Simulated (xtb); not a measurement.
xtb 6.7.1, GFN2-xTB: Cd(F)(hfac)(tmeda), 40 atoms. The geometry is a generated start, not checked to be a minimum at this level.

```json
{
  "method": "GFN2-xTB",
  "--acc": "1 (default)",
  "--etemp (K)": "300 (default)",
  "detailed input (--input)": "none: ANC optimiser, Lindh (1995) Hessian, microcycle=20, maxdispl=1.0, hlow=0.01 (default)",
  "basis_functions": "109",
  "valence_electrons": "134"
}
```

Charge 0 and multiplicity 1 are set for this test and not shown to be the ground state.

The structure is relaxed from this start with --opt LEVEL for the levels crude, sloppy, loose, lax, normal, tight, vtight, extreme, once each. Up to the end of the extreme run atoms move by at most 1.1 Å along an axis.

Choose the cheapest level whose final energy lies within 1 meV of that of extreme.

normal: 41 cycles against 64, ending 0.72 meV above.

| level | cycles | energy above the extreme run (meV) | gradient norm (eV/Å) |
|---|---|---|---|
| crude | 1 | 28 | 0.14 |
| sloppy | 1 | 28 | 0.14 |
| loose | 1 | 28 | 0.14 |
| lax | 2 | 27 | 0.071 |
| normal | 41 | 0.72 | 0.032 |
| tight | 51 | 0.067 | 0.012 |
| vtight | 58 | under 0.01 | 0.0089 |
| extreme | 64 | — | 0.0015 |
